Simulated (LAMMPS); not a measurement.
One set-up with several potentials: Al (fcc), a cell about 116 Å long at the start along the (001) normal with half to two thirds of it melted and the whole then held at 650 K and zero normal pressure.

Models:
- EAM-type AlCu.adp: classical MD, pair style adp, file AlCu.adp (LAMMPS); Apostol and Mishin, Phys Rev B 83, 054116 (2011)
- EAM-type AlCu.eam.alloy: classical MD, pair style eam/alloy, file AlCu.eam.alloy (LAMMPS); Cai and Ye, Phys Rev B, 54, 8398-8410 (1996)
- EAM-type Al_zhou.eam.alloy: classical MD, pair style eam/alloy, file Al_zhou.eam.alloy (LAMMPS); Zhou et al, Acta Mater, 49, 4005 (2001)

```tsv
potential	speed	direction	rough cost (ms per atom and simulated ps)
EAM-type AlCu.adp	81 ± 9 m/s	the crystal grows	3 to 10
EAM-type AlCu.eam.alloy	107 ± 8 m/s	the crystal grows	1 to 3
EAM-type Al_zhou.eam.alloy	-7.3 ± 1.0 m/s	the crystal melts back	1 to 3
```

Costs are rough: whole-run CPU time with set-up and analysis, from shared machines, in bands a factor of about three wide.

The ± values are statistical; the model's systematic error is not in them.
